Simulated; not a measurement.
The parent structure is Fe2O3 in the corundum structure (space group R-3c, No. 167; a = 4.772 Å, c = 13.311 Å (hexagonal axes); ferromagnetic and low-spin, with a total moment of about 1 μB per Fe).

Method: plane-wave PAW DFT at the PBE level (unnamed code 420 eV), no SOC.

For the base:

The volume per atom comes out as 8.75 Å³ and the c/a ratio is 2.789.

Now apply this change: a hydrostatic pressure of 0.7 GPa.

What does the calculation give for the volume per atom after the change?

The volume per atom falls by 0.02 Å³ to 8.73 Å³.

Predict the new c/a ratio.

The c/a ratio stays 2.789.

Load acts through the strain it causes; cell and atoms are relaxed under it. Whether these cells are dynamically stable was not tested. No Hubbard U is applied and the magnetic state is the run's own (Fe2O3 ferromagnetic); antiferromagnetic orders, some of which fit in this same primitive cell, were not tried and can change the volume and the gap. In its common phase, real Fe2O3 is a high-spin antiferromagnetic insulator at low temperature, with a clearly larger volume than this low-spin state.
